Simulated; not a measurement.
Time series of an NVE run of PbTiO3 (tetragonal perovskite), cell Ti18Pb18O54, with the crystal as the starting point, above the temperature where the real material changes phase or loses its order [in the run: it stayed crystalline; density 6.86 g/cm³, volume +16 % from the start crystal's; cell edges 0, -1, +18 % from the start crystal's; besides heat or pressure, so large a change may be the level's miss, or another phase or state]. All values below come from PBE (plane waves, PAW). Free energies are counted from the first row's. On the run's last frame a denser k-mesh moved the forces by 0.017 eV/Å rms, the static pressure by -0.08 GPa and the free energy by -3 meV/atom, which is about how far such values are converged.

| t (fs) | F − F0 (eV) | E_kin (eV) | P (GPa) | gap at the supercell's Γ (eV) |
|---|---|---|---|---|
| 0.0 | 0.000 | 9.862 | 2.17 | 1.87 |
| 45.0 | -0.959 | 10.815 | 1.91 | 1.64 |
| 90.0 | -2.137 | 11.993 | 0.15 | 2.23 |
| 135.0 | -2.097 | 11.950 | 0.10 | 2.15 |
| 180.0 | -2.898 | 12.751 | 0.44 | 1.88 |
| 225.0 | -0.953 | 10.810 | 1.98 | 2.02 |
| 270.0 | -0.912 | 10.769 | 0.68 | 1.98 |
| 315.0 | -1.087 | 10.938 | -0.94 | 1.84 |
| 360.0 | -1.571 | 11.424 | -1.59 | 2.01 |
| 405.0 | -0.874 | 10.732 | 1.41 | 2.06 |
| 450.0 | -2.978 | 12.829 | 2.29 | 1.76 |
| 495.0 | -2.003 | 11.856 | 0.94 | 2.13 |
| 540.0 | -0.694 | 10.552 | -0.18 | 2.10 |
| 585.0 | -1.394 | 11.248 | -1.24 | 1.83 |
| 630.0 | -0.505 | 10.362 | -0.29 | 2.11 |
| 675.0 | -0.212 | 10.070 | -0.73 | 1.84 |
| 720.0 | -1.288 | 11.146 | 0.57 | 1.54 |
| 765.0 | -2.000 | 11.861 | -0.40 | 2.13 |
| 810.0 | -0.968 | 10.824 | -1.09 | 2.10 |
| 855.0 | -2.459 | 12.316 | -2.11 | 1.83 |
| 900.0 | -1.576 | 11.430 | 0.53 | 2.03 |
| 945.0 | -1.231 | 11.084 | -0.36 | 1.87 |
| 990.0 | -0.908 | 10.764 | -0.10 | 2.42 |
| 1035.0 | -1.142 | 11.000 | -0.65 | 1.86 |
| 1080.0 | -1.198 | 11.050 | 1.05 | 2.00 |
| 1125.0 | -1.775 | 11.629 | 1.38 | 2.07 |
| 1170.0 | -1.708 | 11.565 | -0.33 | 2.12 |
| 1215.0 | -1.975 | 11.831 | -0.15 | 2.23 |
| 1260.0 | -0.445 | 10.310 | 0.55 | 2.00 |
| 1305.0 | -0.268 | 10.130 | 0.27 | 1.85 |
| 1350.0 | -1.233 | 11.088 | -0.93 | 2.25 |
| 1395.0 | -0.437 | 10.298 | -0.60 | 2.15 |
| 1440.0 | -2.231 | 12.086 | -1.39 | 2.14 |
| 1485.0 | -0.885 | 10.743 | 0.46 | 2.01 |
| 1530.0 | -1.565 | 11.420 | -0.12 | 2.06 |
| 1575.0 | -2.011 | 11.866 | -0.26 | 2.16 |
| 1620.0 | -1.885 | 11.746 | -1.14 | 2.14 |
| 1665.0 | -1.923 | 11.779 | 0.14 | 2.07 |
| 1710.0 | -1.012 | 10.867 | -0.44 | 1.89 |
| 1755.0 | -0.814 | 10.675 | -0.36 | 1.87 |
| 1800.0 | -1.023 | 10.876 | 0.62 | 1.56 |
| 1845.0 | -1.066 | 10.923 | 0.97 | 2.02 |
| 1890.0 | -0.722 | 10.575 | -0.69 | 2.07 |
| 1935.0 | -1.170 | 11.028 | -2.31 | 2.05 |
| 1980.0 | -0.655 | 10.514 | 0.64 | 1.87 |
| 2025.0 | -2.189 | 12.041 | 1.19 | 2.15 |
| 2070.0 | -1.935 | 11.791 | 0.18 | 2.06 |
| 2115.0 | -1.392 | 11.253 | 0.42 | 2.21 |
| 2160.0 | -1.772 | 11.624 | 0.32 | 2.27 |
| 2205.0 | -1.831 | 11.690 | -0.50 | 2.02 |
| 2250.0 | -0.674 | 10.534 | -0.18 | 2.28 |
| 2295.0 | -1.077 | 10.932 | -0.29 | 1.99 |
| 2340.0 | -1.528 | 11.382 | 0.64 | 2.10 |
| 2385.0 | -2.132 | 11.990 | -1.27 | 2.05 |
| 2430.0 | -0.231 | 10.090 | -0.27 | 2.14 |
| 2475.0 | -2.238 | 12.095 | 0.43 | 1.99 |
| 2520.0 | -2.020 | 11.879 | 0.04 | 2.07 |
| 2565.0 | -1.830 | 11.685 | 0.27 | 2.06 |
| 2610.0 | -1.619 | 11.478 | 0.42 | 1.91 |
| 2655.0 | -0.732 | 10.591 | -1.02 | 2.13 |
| 2700.0 | -1.011 | 10.869 | -1.48 | 2.09 |
| 2745.0 | -1.090 | 10.949 | -0.48 | 2.15 |
| 2790.0 | -1.920 | 11.776 | -0.09 | 2.35 |
| 2835.0 | -2.345 | 12.205 | 1.80 | 2.11 |
| 2880.0 | -2.272 | 12.126 | 0.96 | 2.23 |
| 2925.0 | -2.418 | 12.269 | -0.49 | 2.20 |
| 2970.0 | -1.490 | 11.341 | -0.14 | 2.13 |
| 3015.0 | -1.546 | 11.398 | 1.87 | 2.20 |
| 3060.0 | -0.742 | 10.603 | 1.06 | 2.23 |
| 3105.0 | -0.518 | 10.375 | 0.45 | 1.80 |
| 3150.0 | -0.238 | 10.096 | -0.14 | 2.00 |
| 3195.0 | -2.696 | 12.553 | -1.26 | 1.88 |
| 3240.0 | -1.193 | 11.052 | -0.02 | 2.01 |
| 3285.0 | -0.979 | 10.841 | 1.11 | 2.27 |

Problem. Estimate the mean temperature and pressure of the run and judge its energy conservation.

Solution. With 3N − 3 = 267 degrees of freedom, T = 2⟨E_kin⟩/((3N − 3)k_B) = 976 ± 3 K over all steps; mean pressure 0.12 ± 0.06 GPa; F + E_kin drifts by 0.01 meV/atom per ps, negligible against the kinetic energy. The gap at the supercell's Γ point averages 2.03 eV.
